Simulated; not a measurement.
The parent structure is TaC in the rock salt structure (space group Fm-3m, No. 225; a = 4.4759 Å; relaxed with 0.1 eV smearing). Axes: x, y, z lie along the cube axes.

Computed with an electronic-structure code, PBE, PAW, cutoff 420 eV, scalar-relativistic without spin-orbit coupling.

Before the change:

| Quantity | Result |
|---|---|
| Pressure | 0.0 GPa |

Now apply this change: the cell is stretched by 0.54 % along y with no lateral relaxation, atoms relaxed at fixed cell.

Problem. Estimate the effect on the pressure.

Solution. The pressure (mean of the normal stresses, compression positive) goes from zero to -1.7 GPa.

Problem. How does this affect the energy relative to the base?

Solution. The energy grows by 0.7 meV/atom.

The cells carry an imposed strain or load. Whether these cells are dynamically stable was not tested. All final runs are without spin polarisation. An odd electron count without spin: TaC.
